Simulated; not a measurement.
The complex S vacancy + S vacancy in monolayer 1H MoS2 (the S site; S 3.18 Å away) and its isolated parts, neutral cells.

Level of theory: PBE, PAW (plane waves to 420 eV). Set-up: 48-site cell; 3×3×1 Γ-centred k-points; not converged in cell size.

| defect | charge | E_f, elements as references (eV) |
|---|---|---|
| S vacancy | 0 | 2.68 |
| S vacancy | 0 | 2.68 |

Question: Is the neutral complex bound against two isolated neutral vacancies, and by how much?

Answer: The neutral complex has E_f = 5.378 eV: 2.684 + 2.684 − 5.378 = -0.01 eV, within the error of this cell, so no clear binding.
